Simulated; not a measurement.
System: HoIr₂ (Fd-3m, No. 227). Method: LDA (PAW).

Settings: plane-wave cutoff 500 eV, 14×14×14 k mesh, Fermi–Dirac smearing 0.1 eV, spin-polarised start, scalar-relativistic PAW data made under PBE.

Cell (relaxed at this level):

```cif
data_Ho8Ir16
_chemical_formula_sum 'Ho8 Ir16'
_space_group_name_H-M_alt 'Fd-3m :1'
_space_group_IT_number 227
_space_group_name_Hall 'F 4d 2 3 -1d'
_cell_length_a 7.41315
_cell_length_b 7.41315
_cell_length_c 7.41315
_cell_angle_alpha 90.000
_cell_angle_beta 90.000
_cell_angle_gamma 90.000
loop_
_atom_site_label
_atom_site_type_symbol
_atom_site_symmetry_multiplicity
_atom_site_Wyckoff_symbol
_atom_site_fract_x
_atom_site_fract_y
_atom_site_fract_z
_atom_site_occupancy
Ho1 Ho 8 a 0.00000 0.00000 0.00000 1
Ir1 Ir 16 d 0.62500 0.62500 0.62500 1
```
(The calculation used a cell of 6 atoms; values per cell refer to that cell.)

Question: Give the computed magnetic moment (largest site, within a sphere).

Answer: 
- magnetic moment (largest site, within a sphere) = 3.64 μB

The run finds no gap.

Note: the magnetic order was assumed, not searched for or taken from measurement; the 4f shell is treated without U or exact exchange, so its levels and filling can be wrong.

Moments are spin moments.

Spin–orbit coupling is not included.

The result took about 14 core-minutes (a rough figure).
